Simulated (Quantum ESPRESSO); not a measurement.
```
CELL_PARAMETERS angstrom
      1.42058     2.35917     2.72173
     -1.42058     2.35917     2.72173
     -1.42058    -2.35917     2.72173
ATOMIC_POSITIONS crystal
  Cr 0.00919 0.00000 0.00919
  B  0.34213 0.80413 0.53800
  B  0.65787 0.19587 0.46200
  B  0.34213 0.19587 0.14626
  B  0.65787 0.80413 0.85374
```

Level of theory: PBEsol, PSlibrary ultrasoft (PBE) pseudopotentials (plane waves; Quantum ESPRESSO).

The set-up and first iterations of a Quantum ESPRESSO log for CrB4 (Imm2, 5 atoms in the cell):

```
     file Cr.pbe-spn-rrkjus_psl.1.0.0.UPF: wavefunction(s)  3P renormalized
     file B.pbe-n-rrkjus_psl.1.0.0.UPF: wavefunction(s)  2S renormalized
     G-vector sticks info
     --------------------
     sticks:   dense  smooth     PW     G-vecs:    dense   smooth      PW
     Sum         495     221     83                 9297     2765     615

     bravais-lattice index     =           11
     lattice parameter (alat)  =       5.3690  a.u.
     unit-cell volume          =     246.2219 (a.u.)^3
     number of atoms/cell      =            5
     number of atomic types    =            2
     number of electrons       =        26.00
     number of Kohn-Sham states=           17
     kinetic-energy cutoff     =      19.0000  Ry
     charge density cutoff     =     171.0000  Ry
     scf convergence threshold =      1.0E-10
     mixing beta               =       0.7000
     number of iterations used =            8  plain     mixing
   [... lines left out ...]
     Using radial grid of 1059 points,  4 beta functions with:
     Q(r) pseudized with 0 coefficients

     atomic species   valence    mass     pseudopotential
     Cr               14.00    51.99610     Cr( 1.00)
     B                 3.00    10.81000     B ( 1.00)

      4 Sym. Ops. (no inversion) found

   Cartesian axes

     site n.     atom                  positions (alat units)
         1        Cr     tau(   1) = (   0.0000000   0.0000000   0.0175978  )
         2        B      tau(   2) = (   0.0000000  -0.3252832   0.6554967  )
         3        B      tau(   3) = (  -0.5000000  -0.5050716   0.3024677  )
         4        B      tau(   4) = (  -0.5000000  -0.5050716  -0.3024677  )
         5        B      tau(   5) = (   0.0000000  -0.3252832   1.2604320  )

     number of k points=    18  Gaussian smearing, width (Ry)=  0.0073
                       cart. coord. in units 2pi/alat
        k(    1) = (   0.0000000   0.0000000   0.0000000), wk =   0.0312500
        k(    2) = (   0.0000000  -0.1505380   0.1304850), wk =   0.1250000
        k(    3) = (   0.0000000   0.3010761  -0.2609700), wk =   0.0625000
   [... 15 lines left out ...]

     Dense  grid:     9297 G-vectors     FFT dimensions: (  32,  32,  32)

     Smooth grid:     2765 G-vectors     FFT dimensions: (  24,  24,  24)

     Initial potential from superposition of free atoms

     starting charge      25.9981, renormalised to      26.0000
     Self-consistent Calculation

     iteration #  1     ecut=    19.00 Ry     beta= 0.70

     total energy              =    -192.40218755 Ry
     estimated scf accuracy    <       4.57873085 Ry

     iteration #  2     ecut=    19.00 Ry     beta= 0.70

     total energy              =    -191.69135756 Ry
     estimated scf accuracy    <      25.38380410 Ry

     iteration #  3     ecut=    19.00 Ry     beta= 0.70

     total energy              =    -194.82339157 Ry
     estimated scf accuracy    <       0.11218959 Ry
```

Question: Will this run converge, and how will it end?

Answer: The run ended unconverged after 100 iterations. It gives no final result for the task that was set. The log goes on:

```
   [... 95 blocks of this kind left out ...]

     iteration # 99     ecut=    19.00 Ry     beta= 0.70

     negative rho (up, down):  4.593E-01 0.000E+00

     total energy              =    -195.11817126 Ry
     estimated scf accuracy    <       0.00182345 Ry

     iteration #100     ecut=    19.00 Ry     beta= 0.70

     negative rho (up, down):  4.728E-01 0.000E+00

     total energy              =    -195.11499692 Ry
     estimated scf accuracy    <       0.00015296 Ry
     End of self-consistent calculation

     convergence NOT achieved after 100 iterations: stopping

   JOB DONE.
```

The starting cell comes from a database of computed structures (which also holds hypothetical and non-ambient phases and stackings), without a prior relaxation at this level. Its lattice was rescaled by up to half a per cent. One atom was moved a little off its site on purpose.

The run was DFT, PBEsol, plane waves, PSlibrary ultrasoft (PBE) pseudopotentials. Main settings of its input:

- ecutwfc = 19 Ry
- ecutrho = 171 Ry
- occupations = smearing
- smearing = gaussian
- degauss = 0.0073499 Ry
- input_dft = pbesol
- potentials = {Cr: Cr.pbe-spn-rrkjus_psl.1.0.0.UPF, B: B.pbe-n-rrkjus_psl.1.0.0.UPF}
- K_POINTS = automatic 4 4 4 0 0 0
- conv_thr = 1e-10 Ry
